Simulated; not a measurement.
System: interstitial Li in Zn(GaSe2)2 (I-4) (charge state +1). Computed with PBE, PAW (plane waves to 420 eV).

Input file (the listed images of the starting path are left out):

Input:
```yaml
crystal:
  lattice:
    - [11.25767152, 0.0, 0.0]
    - [0.0, 11.25767152, 0.0]
    - [0.0, 0.0, 11.06723355]
  atoms:
    - { symbol: Zn, position: [0.25484282, 0.25396865, -0.00407419] }
    - { symbol: Zn, position: [0.24970508, 0.75029739, 0.00012559] }
    - { symbol: Zn, position: [0.74370368, 0.24618313, -0.00360814] }
    - { symbol: Zn, position: [0.7486253, 0.74963011, 0.0001209] }
    - { symbol: Ga, position: [0.25297396, -0.00398634, 0.2539296] }
    - { symbol: Ga, position: [0.25357318, 0.50374286, 0.24743002] }
    - { symbol: Ga, position: [0.74503053, -0.00374656, 0.24755347] }
    - { symbol: Ga, position: [0.74580301, 0.50393274, 0.25415858] }
    - { symbol: Ga, position: [-0.00423338, -0.00324902, -0.00232377] }
    - { symbol: Ga, position: [0.00269043, 0.50320953, -0.00248281] }
    - { symbol: Ga, position: [0.49881358, -0.00110743, -0.00027138] }
    - { symbol: Ga, position: [0.49986462, 0.50115209, -0.00016125] }
    - { symbol: Se, position: [0.37858203, 0.13197402, 0.36829617] }
    - { symbol: Se, position: [0.37943793, 0.63323162, 0.36864013] }
    - { symbol: Se, position: [0.87059472, 0.12278476, 0.37718677] }
    - { symbol: Se, position: [0.87756265, 0.6335636, 0.36848817] }
    - { symbol: Se, position: [0.38299104, 0.37186693, 0.13296846] }
    - { symbol: Se, position: [0.38247329, 0.86994352, 0.13275854] }
    - { symbol: Se, position: [0.87222431, 0.37860997, 0.12431971] }
    - { symbol: Se, position: [0.88122649, 0.87063801, 0.13351202] }
    - { symbol: Se, position: [0.12815837, 0.37740387, 0.37740803] }
    - { symbol: Se, position: [0.12119138, 0.86644994, 0.36841921] }
    - { symbol: Se, position: [0.61997271, 0.36786896, 0.36800458] }
    - { symbol: Se, position: [0.6192036, 0.8667435, 0.36884418] }
    - { symbol: Se, position: [0.12661531, 0.12136815, 0.12408167] }
    - { symbol: Se, position: [0.11715339, 0.62931438, 0.13352746] }
    - { symbol: Se, position: [0.6154845, 0.12802881, 0.13310834] }
    - { symbol: Se, position: [0.61629002, 0.62989752, 0.13302269] }
    - { symbol: Zn, position: [0.00315493, -0.00540013, 0.50534893] }
    - { symbol: Zn, position: [-0.00449576, 0.50543184, 0.50552128] }
    - { symbol: Zn, position: [0.49955652, -0.00049695, 0.50164656] }
    - { symbol: Zn, position: [0.49903973, 0.50041555, 0.50142569] }
    - { symbol: Ga, position: [-0.00082829, 0.24999666, 0.75076327] }
    - { symbol: Ga, position: [-0.00077739, 0.75012555, 0.75098779] }
    - { symbol: Ga, position: [0.49945839, 0.25010744, 0.75050616] }
    - { symbol: Ga, position: [0.49933846, 0.7498451, 0.75077959] }
    - { symbol: Ga, position: [0.25257589, 0.2467239, 0.50410492] }
    - { symbol: Ga, position: [0.25018793, 0.74947864, 0.50153172] }
    - { symbol: Ga, position: [0.74606379, 0.25336701, 0.50394441] }
    - { symbol: Ga, position: [0.74835676, 0.75040444, 0.50162832] }
    - { symbol: Se, position: [0.12825438, 0.38241861, 0.86704327] }
    - { symbol: Se, position: [0.12730196, 0.88191047, 0.86814083] }
    - { symbol: Se, position: [0.62737192, 0.38266212, 0.86727681] }
    - { symbol: Se, position: [0.62784903, 0.88177982, 0.8681608] }
    - { symbol: Se, position: [0.13154152, 0.12105933, 0.63448395] }
    - { symbol: Se, position: [0.13179537, 0.62212327, 0.63444069] }
    - { symbol: Se, position: [0.63133129, 0.12187794, 0.63348482] }
    - { symbol: Se, position: [0.63126951, 0.62139277, 0.63331715] }
    - { symbol: Se, position: [0.37147787, 0.11760057, 0.86701543] }
    - { symbol: Se, position: [0.37074318, 0.61804351, 0.86828849] }
    - { symbol: Se, position: [0.87008194, 0.11773648, 0.86734191] }
    - { symbol: Se, position: [0.87109529, 0.61809252, 0.86813965] }
    - { symbol: Se, position: [0.36749378, 0.37833113, 0.63354712] }
    - { symbol: Se, position: [0.36749574, 0.87818643, 0.63334686] }
    - { symbol: Se, position: [0.8668459, 0.37908001, 0.634446] }
    - { symbol: Se, position: [0.86665495, 0.87791523, 0.6343385] }
    - { symbol: Li, position: [-0.00040605, 0.25006664, 0.25089983] }
  symmetry: { detect: false }
basis:
  ecutwfc: 420
  ecutrho_ratio: 4
  xc_grid: 2
kpoints:
  mp_grid: { grid: [1, 1, 1] }
hamiltonian:
  xc: pbe
  dispersion: none
  pseudopotentials: { kind: paw }
total_charge: 1
scf:
  occupations: { method: fermi_dirac, width: 0.01 }
  n_extra_bands: 28
  lower_state_search: "off"
neb:
  images: 5
  f_tol: 0.05
  max_iterations: 50
  parallel_images: "off"
  order_check: false
  initial_path:
    images:
      # ...
  final_atoms:
    - { symbol: Zn, position: [0.2481007, 0.2499154, 0.00248852] }
    - { symbol: Zn, position: [0.24969586, 0.7517194, -0.00152433] }
    - { symbol: Zn, position: [0.75041605, 0.25006157, 0.00259733] }
    - { symbol: Zn, position: [0.7488537, 0.74829322, -0.00148915] }
    - { symbol: Ga, position: [0.24892098, 0.00065082, 0.25011052] }
    - { symbol: Ga, position: [0.25818607, 0.50935188, 0.242415] }
    - { symbol: Ga, position: [0.74037998, -0.00935762, 0.24255638] }
    - { symbol: Ga, position: [0.7496328, 0.49925981, 0.25010295] }
    - { symbol: Ga, position: [-0.00020735, 0.00062321, 0.0021786] }
    - { symbol: Ga, position: [-0.00123331, 0.499344, 0.00209088] }
    - { symbol: Ga, position: [0.49678082, -0.00058229, -0.00132815] }
    - { symbol: Ga, position: [0.50181354, 0.50056355, -0.00136363] }
    - { symbol: Se, position: [0.38114857, 0.1307692, 0.36683747] }
    - { symbol: Se, position: [0.38143092, 0.63607667, 0.36909534] }
    - { symbol: Se, position: [0.86407235, 0.12120317, 0.37052524] }
    - { symbol: Se, position: [0.87674219, 0.63391089, 0.36677434] }
    - { symbol: Se, position: [0.38317899, 0.37243069, 0.13085465] }
    - { symbol: Se, position: [0.38035104, 0.87217271, 0.13262272] }
    - { symbol: Se, position: [0.88309834, 0.36996242, 0.13601094] }
    - { symbol: Se, position: [0.88122761, 0.86944215, 0.13147639] }
    - { symbol: Se, position: [0.13455836, 0.37885188, 0.37060584] }
    - { symbol: Se, position: [0.12178212, 0.86598874, 0.36669583] }
    - { symbol: Se, position: [0.61739119, 0.36919898, 0.36686193] }
    - { symbol: Se, position: [0.61714524, 0.86391661, 0.36920652] }
    - { symbol: Se, position: [0.11553728, 0.13005144, 0.13600668] }
    - { symbol: Se, position: [0.11729539, 0.63056232, 0.13142457] }
    - { symbol: Se, position: [0.61536443, 0.12752087, 0.1309486] }
    - { symbol: Se, position: [0.61821618, 0.62778047, 0.13265254] }
    - { symbol: Zn, position: [-0.00453119, -0.01126071, 0.49859948] }
    - { symbol: Zn, position: [0.00307577, 0.51117303, 0.49865021] }
    - { symbol: Zn, position: [0.49841014, -0.00211645, 0.50201431] }
    - { symbol: Zn, position: [0.5000189, 0.50208305, 0.50196412] }
    - { symbol: Ga, position: [-0.00085989, 0.25000983, 0.75672883] }
    - { symbol: Ga, position: [-0.00073186, 0.75000519, 0.75335898] }
    - { symbol: Ga, position: [0.49928942, 0.25000609, 0.75467673] }
    - { symbol: Ga, position: [0.49923319, 0.74998074, 0.75077194] }
    - { symbol: Ga, position: [0.26168621, 0.25293721, 0.50027169] }
    - { symbol: Ga, position: [0.25015446, 0.75083457, 0.50160242] }
    - { symbol: Ga, position: [0.73676778, 0.24688851, 0.50025418] }
    - { symbol: Ga, position: [0.74835676, 0.74903817, 0.50166364] }
    - { symbol: Se, position: [0.12804438, 0.38269422, 0.86898135] }
    - { symbol: Se, position: [0.12743752, 0.88424378, 0.86814235] }
    - { symbol: Se, position: [0.63058592, 0.38123597, 0.86851252] }
    - { symbol: Se, position: [0.62697238, 0.88191356, 0.86825456] }
    - { symbol: Se, position: [0.12697375, 0.12625544, 0.62385865] }
    - { symbol: Se, position: [0.1328671, 0.62315151, 0.63566219] }
    - { symbol: Se, position: [0.62870346, 0.1193879, 0.63685157] }
    - { symbol: Se, position: [0.63192011, 0.62111773, 0.63449207] }
    - { symbol: Se, position: [0.3680145, 0.11874863, 0.86850664] }
    - { symbol: Se, position: [0.3715504, 0.6180331, 0.86826147] }
    - { symbol: Se, position: [0.8704196, 0.11724875, 0.8691281] }
    - { symbol: Se, position: [0.87110122, 0.61576864, 0.86813965] }
    - { symbol: Se, position: [0.36981668, 0.38052201, 0.63679329] }
    - { symbol: Se, position: [0.36650809, 0.87878843, 0.63446931] }
    - { symbol: Se, position: [0.87136745, 0.3737121, 0.62385707] }
    - { symbol: Se, position: [0.86562765, 0.87679239, 0.63569048] }
    - { symbol: Li, position: [-0.00080128, 0.25006664, 0.48084925] }
output:
  forces: true
```

What the program printed (shortened: later set-up and iteration lines, positions, band rows cut):

```
WARN dft: RAYON_NUM_THREADS=4 ignored (pool sized by the plan → 4); use --threads N
Pseudopotentials: kind: paw
Pseudopotential: Zn, paw, valence charge 12
Pseudopotential: Ga, paw, valence charge 13
Pseudopotential: Se, paw, valence charge 16
Pseudopotential: Li, paw, valence charge 3
Functional definition: PBE
NEB image 0
Crystal: 57 atoms, lattice volume = 1402.608 Å³
Basis set: ecut = 420 eV, 27417 PW (Γ), exchange–correlation on 160×160×150 points (8 copies of the dense FFT grid, shifted against one another)
Bands: 437, of which v1, the nominal top of the filled ones, is band 409 counted from 1 (408 counted from 0)
Symmetry: 1 space group operations
k-points: 1
Initial density: superposition of atomic densities (neutral atoms scaled as one to the charged cell's electrons …
Initial wavefunctions: pseudopotential atomic-orbital guess
Eigensolver: davidson (1 slots, one band per worker (no LLC map))
Functional: x = pbe(κ = 0.804, μ = 0.2195149727645171), c = pbe(β = 0.06672455060314922)
SCF iter   1: F=—  HF=-262338.690984 eV  |F-HF|=—  |Δ(HF+E_count)|=         —  Δρ=5.13e-3  dr2=3.04e-1  ethr=1.77e-3  ⟨swp⟩=6.0  Hψ=1709  notcnv=0
all-band conjugate gradients solve this SCF's bands
preconditioner: auto → Resta (q_TF=auto, 2.494 Å⁻¹)
SCF iter   2: F=—  HF=-262338.576595 eV  |F-HF|=—  |Δ(HF+E_count)|=   1.14e-1  Δρ=1.93e-3  dr2=6.10e-2  ethr=3.71e-5  ⟨swp⟩=2.0  Hψ=801  notcnv=0  defer=21
SCF iter   3: F=—  HF=-262338.550662 eV  |F-HF|=—  |Δ(HF+E_count)|=   2.59e-2  Δρ=1.15e-3  dr2=1.82e-2  ethr=7.46e-6  ⟨swp⟩=2.0  Hψ=671  notcnv=0  defer=21
SCF iter   4: F=—  HF=-262338.543596 eV  |F-HF|=—  |Δ(HF+E_count)|=   7.07e-3  Δρ=4.24e-4  dr2=2.26e-3  ethr=2.22e-6  ⟨swp⟩=2.0  Hψ=671  notcnv=0  defer=21
SCF iter   5: F=—  HF=-262338.544077 eV  |F-HF|=—  |Δ(HF+E_count)|=   4.81e-4  Δρ=1.85e-4  dr2=3.93e-4  ethr=2.76e-7  ⟨swp⟩=2.0  Hψ=671  notcnv=0  defer=21
SCF iter   6: F=—  HF=-262338.544171 eV  |F-HF|=—  |Δ(HF+E_count)|=   9.44e-5  Δρ=5.87e-5  dr2=5.18e-5  ethr=4.81e-8  ⟨swp⟩=2.0  Hψ=664  notcnv=0  defer=21
SCF iter   7: F=—  HF=-262338.543525 eV  |F-HF|=—  |Δ(HF+E_count)|=   6.46e-4  Δρ=3.11e-5  dr2=1.43e-5  ethr=6.33e-9  ⟨swp⟩=2.0  Hψ=664  notcnv=0  defer=21
SCF iter   8: F=—  HF=-262338.543553 eV  |F-HF|=—  |Δ(HF+E_count)|=   2.88e-5  Δρ=9.98e-6  dr2=1.40e-6  ethr=1.74e-9  ⟨swp⟩=2.0  Hψ=664  notcnv=0  defer=21
SCF iter   9: F=-262338.543557 eV  HF=-262338.543557 eV  |F-HF|=1.18e-7  |Δ(HF+E_count)|=   3.15e-6  Δρ=2.00e-6  dr2=5.90e-8  ethr=1.22e-11  ⟨swp⟩=3.0  Hψ=1667  notcnv=0
SCF 1 converged in 9 iterations: F = -262338.543557 eV  dr2 = 5.90e-8
NSCF: frozen V_eff on 1 k-points
the band table was solved once a step of the walk had ended and its energy, with any forces and stress, was formed, with the checks that follow a solve (839 …
SCF 2 converged in 9 iterations: F = -262337.833763 eV  dr2 = 8.14e-8
NSCF: frozen V_eff on 1 k-points
the band table was solved once a step of the walk had ended and its energy, with any forces and stress, was formed, with the checks that follow a solve (850 …
NEB end point (image 0): max|allowed force component| = 1.241e-2 eV/Å (the criterion of neb.relax_end_points is 1.000e-2)
NEB end point (image 6): max|allowed force component| = 2.433e-2 eV/Å (the criterion of neb.relax_end_points is 1.000e-2)
SCF 3 converged in 9 iterations: F = -262338.428791 eV  dr2 = 6.28e-8
SCF 4 converged in 9 iterations: F = -262338.109990 eV  dr2 = 6.44e-8
SCF 5 converged in 9 iterations: F = -262337.765897 eV  dr2 = 7.77e-8
SCF 6 converged in 9 iterations: F = -262337.641320 eV  dr2 = 7.14e-8
SCF 7 converged in 9 iterations: F = -262337.740560 eV  dr2 = 7.86e-8
NEB iter   1: max|band force component| = 2.380e-1 eV/Å  barrier→ = 0.9022 eV  barrier← = 0.1924 eV  CI = image 4  Δτ_max = 0.0848 Å  (63 SCF iters)
density extrapolation: transplant  |δρ|_rms = 3.899e-2 e/Å³  SAD shift = 1.576e-1 e/Å³
SCF 8 converged in 9 iterations: F = -262338.444288 eV  dr2 = 2.39e-8
density extrapolation: transplant  |δρ|_rms = 3.896e-2 e/Å³  SAD shift = 2.340e-1 e/Å³
SCF 9 converged in 9 iterations: F = -262338.153836 eV  dr2 = 5.51e-8
density extrapolation: transplant  |δρ|_rms = 3.892e-2 e/Å³  SAD shift = 2.394e-1 e/Å³
SCF 10 converged in 9 iterations: F = -262337.816842 eV  dr2 = 6.30e-8
density extrapolation: transplant  |δρ|_rms = 3.887e-2 e/Å³  SAD shift = 2.194e-1 e/Å³
SCF 11 converged in 9 iterations: F = -262337.691369 eV  dr2 = 6.84e-8
density extrapolation: transplant  |δρ|_rms = 3.886e-2 e/Å³  SAD shift = 1.786e-1 e/Å³
SCF 12 converged in 9 iterations: F = -262337.769952 eV  dr2 = 4.97e-8
NEB iter   2: max|band force component| = 1.200e-1 eV/Å  barrier→ = 0.8522 eV  barrier← = 0.1424 eV  CI = image 4  Δτ_max = 0.0249 Å  (45 SCF iters)
density extrapolation: transplant  |δρ|_rms = 3.899e-2 e/Å³  SAD shift = 4.946e-2 e/Å³
SCF 13 converged in 8 iterations: F = -262338.449947 eV  dr2 = 1.87e-8
density extrapolation: transplant  |δρ|_rms = 3.897e-2 e/Å³  SAD shift = 7.789e-2 e/Å³
SCF 14 converged in 8 iterations: F = -262338.171548 eV  dr2 = 4.54e-8
density extrapolation: transplant  |δρ|_rms = 3.893e-2 e/Å³  SAD shift = 8.136e-2 e/Å³
SCF 15 converged in 8 iterations: F = -262337.838239 eV  dr2 = 5.02e-8
density extrapolation: transplant  |δρ|_rms = 3.889e-2 e/Å³  SAD shift = 7.944e-2 e/Å³
SCF 16 converged in 8 iterations: F = -262337.706572 eV  dr2 = 4.93e-8
density extrapolation: transplant  |δρ|_rms = 3.886e-2 e/Å³  SAD shift = 6.497e-2 e/Å³
SCF 17 converged in 8 iterations: F = -262337.777782 eV  dr2 = 2.75e-8
NSCF: frozen V_eff on 1 k-points
the band table was solved once a step of the walk had ended and its energy, with any forces and stress, was formed, with the checks that follow a solve (720 …
NSCF: frozen V_eff on 1 k-points
the band table was solved once a step of the walk had ended and its energy, with any forces and stress, was formed, with the checks that follow a solve (727 …
NSCF: frozen V_eff on 1 k-points
the band table was solved once a step of the walk had ended and its energy, with any forces and stress, was formed, with the checks that follow a solve (723 …
NSCF: frozen V_eff on 1 k-points
the band table was solved once a step of the walk had ended and its energy, with any forces and stress, was formed, with the checks that follow a solve (712 …
NSCF: frozen V_eff on 1 k-points
the band table was solved once a step of the walk had ended and its energy, with any forces and stress, was formed, with the checks that follow a solve (1221 …
NEB iter   3: max|band force component| = 4.214e-2 eV/Å  barrier→ = 0.8370 eV  barrier← = 0.1272 eV  CI = image 4  Δτ_max = 0.0000 Å  (40 SCF iters)
SCF converged after 8 iterations
Free energy (F): -262337.706572 eV
Harris-Foulkes:  -262337.706572 eV  (|F-HF|=3.78e-8)
Internal energy: -262337.706572 eV  (E = F + TS)
E sigma→0 (E₀):  -262337.706572 eV
Fermi energy:    6.920219 eV
--- Per-component energies (eV) ---
  E_band       = -14020.050704
  E_kinetic    = 6695.915176
  E_local      = -131832.579234  (includes V_loc(G=0)·N_el)
  E_nonlocal   = -7362.467399
  E_hartree    = 62885.173995
  E_xc         = -5524.904669
  E_vxc        = -4468.660696  (∫ρ·V_xc dr)
  E_paw        = -107662.997451  (= ΣΔE_a)
  E_vpaw       = -2822.571113  (= ΣTr[D̂ρ^β])
  E_aug_tail   = -0.023132  (compensation charges beyond the density's cutoff)
  E_ewald      = -79535.823858
  E_smearing   = -0.000000  (= −TS)
  E_closure    = 0.000000  (closes the sum)
  E_deformation_potential = 12.476177  (in the stress; not in F)
  Σ components = -262337.706572   (vs F -262337.706572, Δ=0.00e0)
  [band-id]    e_kinetic+e_local+e_nonlocal+2·e_hartree+e_vxc+e_vpaw+e_augmentation_tail = -14020.038408   (vs E_band -14020.050704, Δ=1.23e-2)
--- Forces (eV/Å), atoms counted from 1 ---
  atom   1  Zn    -0.00351398     0.00319606     0.00730061
  atom   2  Zn    -0.00658197    -0.00560339    -0.00288897
  atom   3  Zn     0.00026721     0.00663750     0.00624899
  atom   4  Zn    -0.00239565     0.00166027     0.00407090
  atom   5  Ga     0.00480651    -0.00848667    -0.01065756
  atom   6  Ga    -0.03229980    -0.03376275     0.02459497
  atom   7  Ga     0.02026738     0.02382420     0.01307650
  atom   8  Ga     0.00550868     0.00725330    -0.01232412
  atom   9  Ga    -0.00399625    -0.01260165    -0.00153424
  atom  10  Ga     0.00393116     0.01314338    -0.00113781
  atom  11  Ga     0.01400281    -0.00932007     0.00034911
  atom  12  Ga    -0.02301210     0.00675668     0.00768959
  atom  13  Se    -0.00639383     0.01003872     0.00145699
  atom  14  Se     0.01460832     0.00505354     0.01258892
  atom  15  Se    -0.02472255    -0.01156057    -0.03363333
  atom  16  Se     0.00631938    -0.00628055     0.00535557
  atom  17  Se     0.01318083    -0.00431032    -0.01145934
  atom  18  Se    -0.00152809     0.00474854     0.00294598
  atom  19  Se    -0.00535261    -0.00194290    -0.00568411
  atom  20  Se     0.00243629    -0.00541090    -0.00948476
  atom  21  Se     0.01803654     0.03165872    -0.04182879
  atom  22  Se    -0.00606391     0.00616179     0.00360116
  atom  23  Se     0.00726784    -0.00636802     0.00583165
  atom  24  Se    -0.01157624    -0.00616150     0.01829917
  atom  25  Se     0.00706937     0.00217785    -0.00619101
  atom  26  Se    -0.00184953     0.00672491    -0.01353470
  atom  27  Se    -0.00962328     0.00017212    -0.00460888
  atom  28  Se     0.00310642     0.00102107    -0.00194676
  atom  29  Zn     0.01018076    -0.03094480     0.00615730
  atom  30  Zn    -0.01756079     0.02034759     0.01623624
  atom  31  Zn     0.00766087    -0.00657505    -0.00161353
  atom  32  Zn    -0.00754979     0.00992530    -0.01045505
  atom  33  Ga    -0.00978692     0.00368122     0.01029816
  atom  34  Ga    -0.00396837    -0.00153111     0.00428218
  atom  35  Ga    -0.00281783     0.00193528     0.00651643
  atom  36  Ga    -0.00210174     0.00140208     0.00185889
  atom  37  Ga     0.02028314    -0.02557313     0.02338631
  atom  38  Ga     0.01605273     0.00382608     0.00144433
  atom  39  Ga    -0.01530325     0.02001889     0.01250876
  atom  40  Ga    -0.01984064    -0.00572827    -0.00173622
  atom  41  Se     0.00141538    -0.00690994    -0.00549631
  atom  42  Se     0.00858833     0.00147609     0.00982152
  atom  43  Se     0.00734934     0.00341107     0.00134927
  atom  44  Se     0.00206322     0.00317228     0.00020140
  atom  45  Se     0.00341118     0.01394718    -0.00452599
  atom  46  Se    -0.00545314    -0.00676861    -0.00497730
  atom  47  Se     0.01336519    -0.00249864    -0.00317394
  atom  48  Se     0.00618259     0.00637334    -0.00133407
  atom  49  Se    -0.00309673    -0.00633391    -0.00242366
  atom  50  Se     0.00037607    -0.00280370    -0.00053909
  atom  51  Se     0.00765843     0.00592845    -0.00610712
  atom  52  Se    -0.00635779    -0.00024112    -0.00094496
  atom  53  Se    -0.01010138    -0.00349701    -0.00028579
  atom  54  Se    -0.00713004    -0.00885345    -0.00334810
  atom  55  Se     0.00761529    -0.00983743     0.00066754
  atom  56  Se     0.00782376     0.01403179    -0.00501889
  atom  57  Li     0.00915277    -0.00981059     0.00069270
  max |Σ_I F_I| component: 6.33e-5 eV/Å
--- Band table (eV) ---
  band table: 437 of 437 bands, residual norms ≤ 1.0e-3 eV
--- NEB band (7 images, 3 band iterations, 148 SCF iterations) ---
  forward barrier  = 0.836985 eV
  backward barrier = 0.127191 eV
  lagrangian_above_aufbau_ev (what the smearing adds, to first order; not taken off the barriers): saddle image -0.000000 eV, end points -0.000000 and -0.000000 eV
  climbing image's point = of an order that was not read
  energies are F+E_penalty+E_count in eV, relative to image 0
  image     s (Å)  Δ vs image 0  max|band force component| (eV/Å)
      0    0.0000      0.000000                                 —
      1    0.4931      0.093610                          1.327e-2
      2    0.9863      0.372008                          2.123e-2
      3    1.4797      0.705318                          3.414e-2
  *   4    1.9731      0.836985                          4.214e-2
      5    2.4620      0.765775                          3.479e-2
      6    2.9509      0.709793                                 —
  climbing-image geometry (image 4):
  cell:  # Å, volume = 1402.6077 Å³
    - [11.25767152, 0.0, 0.0]
    - [0.0, 11.25767152, 0.0]
    - [0.0, 0.0, 11.06723355]
```
